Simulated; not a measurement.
Here is the system:

```yaml
crystal:
  lattice:
    - [4.68241, 0.00000, 0.00000]
    - [0.00000, 4.68241, 0.00000]
    - [0.00000, 0.00000, 2.94891]
  atoms:
    - { symbol: Ti, position: [0.00000, 0.00000, 0.00000] }
    - { symbol: Ti, position: [0.50000, 0.50000, 0.50000] }
    - { symbol: O, position: [0.30569, 0.30569, 0.00000] }
    - { symbol: O, position: [0.80569, 0.19431, 0.50000] }
    - { symbol: O, position: [0.19431, 0.80569, 0.50000] }
    - { symbol: O, position: [0.69431, 0.69431, 0.00000] }
```

No spin polarisation.

Calculations: PBE (plane waves to 420 eV, PAW, spin-orbit coupling left out). Settings: 7×7×11 k-points, 0.05 eV Fermi–Dirac smearing.

Problem. What width of the top valence band does the calculation give?

Solution. 1.50 eV.

Problem. What space group does the calculation give?

Solution. P4_2/mnm (No. 136).

The levels and masses belong to the bands next to the band gap. The cells carry an imposed strain or load. Stability against distortions was not tested. The final runs are not spin-polarised. The cell was made from TiO$_{2}$ in the rutile structure (space group P4_2/mnm, No. 136) by this change: biaxial strain +0.84 %, plane normal [001], relaxed out of plane.

The program is a code for electronic structure.
